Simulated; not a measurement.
A relaxation of the atoms of graphene (a single sheet of C with vacuum between its images, 2 atoms in the cell; P-3m1 at the buckled start) with the program.

Method of the run: LDA (PW92), default PAW files made with PBE (plane waves).

The change in words: one atom moved by 0.15 angstrom; relax: default → atoms; relax.f_tol: default → 0.002 eV/Å. Reference geometry:
```xyz
2
Lattice="2.4804 0.0000 0.0000 -1.2402 2.1481 0.0000 0.0000 0.0000 20.0983" Properties=species:S:1:pos:R:3 pbc="T T T"
C      1.2402     0.7160     0.0000
C      0.0000     1.4320     0.0000
```

Reference input (self-consistent single point, DFT, LDA (PW92), plane waves, default PAW files made with PBE): basis.ecutwfc = 420 eV; kpoints.mp_grid.grid = 15 15 2; hamiltonian.xc = lda; hamiltonian.pseudopotentials = {kind: paw} (the program's default PAW files); scf.occupations.method = fermi_dirac; scf.occupations.width = 0.1 eV. This run's input differs from it in these lines:

```diff
@@ -7,3 +7,3 @@
   atoms:
-    - { symbol: C, position: [0.66666700, 0.33333300, 0.00000000] }
+    - { symbol: C, position: [0.66666700, 0.33333300, 0.00746300] }
     - { symbol: C, position: [0.33333300, 0.66666700, 0.00000000] }
@@ -18,2 +18,4 @@
   occupations: { method: fermi_dirac, width: 0.1 }
+relax:
+  f_tol: 0.002
 output:
```

Output (repeated stretches shortened):

```
   [... SCF lines of the steps left out ...]
relax step   1: F+E_penalty+E_count = -485.68731875 eV  Δ(F+E_penalty+E_count) = +0.000e0 eV  max|allowed force component| = 2.685e0 eV/Å  Δτ_max = 0.0000 Å  (7 SCF iters, dr2 threshold 1.00e-7 eV, accepted)
relax step   2: F+E_penalty+E_count = -485.87476732 eV  Δ(F+E_penalty+E_count) = -1.874e-1 eV  max|allowed force component| = 7.034e-1 eV/Å  Δτ_max = 0.0947 Å  (4 SCF iters, dr2 threshold 1.00e-4 eV, accepted)
relax step   3: F+E_penalty+E_count = -485.88860009 eV  Δ(F+E_penalty+E_count) = -1.383e-2 eV  max|allowed force component| = 1.174e-2 eV/Å  Δτ_max = 0.0200 Å  (3 SCF iters, dr2 threshold 3.09e-5 eV, accepted)
relax step   4: F+E_penalty+E_count = -485.88860012 eV  Δ(F+E_penalty+E_count) = -3.001e-8 eV  max|allowed force component| = 1.185e-2 eV/Å  Δτ_max = 0.0000 Å  (3 SCF iters, accepted)
relax step   5: F+E_penalty+E_count = -485.88860405 eV  Δ(F+E_penalty+E_count) = -3.930e-6 eV  max|allowed force component| = 5.385e-5 eV/Å  Δτ_max = 0.0003 Å  (3 SCF iters, dr2 threshold 8.78e-9 eV, accepted)
relax step   6: F+E_penalty+E_count = -485.88860405 eV  Δ(F+E_penalty+E_count) = -6.423e-12 eV  max|allowed force component| = 5.726e-5 eV/Å  Δτ_max = 0.0000 Å  (2 SCF iters, accepted)
the relaxation is at rest under the 12 symmetry operations that the run kept from its start: a minimum is not shown …
Stability not checked: this state was not tested for a lower state beside it, because too few of the mixer's solves of this state at the end of the SCF gave a …
Free energy (F): -485.888604 eV
Internal energy: -485.886132 eV  (E = F + TS)
E sigma→0 (E₀):  -485.887368 eV
Entropy (-TS):   -0.002472 eV (-1.236 meV/atom)
Fermi energy:    -2.727219 eV
--- Forces (eV/Å), atoms counted from 1 ---
  atom   1  C      0.00000000     0.00000000     0.00005726
   [... lines left out ...]
--- Relaxed structure (6 steps of the walk, 6 accepted, 0 SCFs on fresh bases) ---
  F+E_penalty+E_count = -485.88860405 eV   max|allowed force component| = 5.726e-5 eV/Å
  atoms:
    - { symbol: C, position: [0.6666666666666666, 0.3333333333333333, 0.003731422531911101] }
    - { symbol: C, position: [0.3333333333333333, 0.6666666666666666, 0.0037315774680888995] }
```

The run converged. 

Summary of the result:
| Property | Value |
|---|---|
| Free energy E − TS (on the zero of these files) | -485.8886 eV |
| Fermi level (on the code's own zero) | -2.73 eV |
| Pressure (averaged over the whole cell, so its size depends on the vacuum) | -1.96 GPa |
| Relaxation steps | 6 |

The starting cell comes from a database of computed structures (which also holds hypothetical and non-ambient phases and stackings), without a prior relaxation at this level. Its lattice was rescaled by up to half a per cent. For this run, on top of that: one atom moved by 0.15 angstrom. The relaxation keeps the symmetry of its start, so its end need not be a minimum. The program's pressure includes its estimate of the finite-basis (Pulay) stress.

Keys are those of the program.
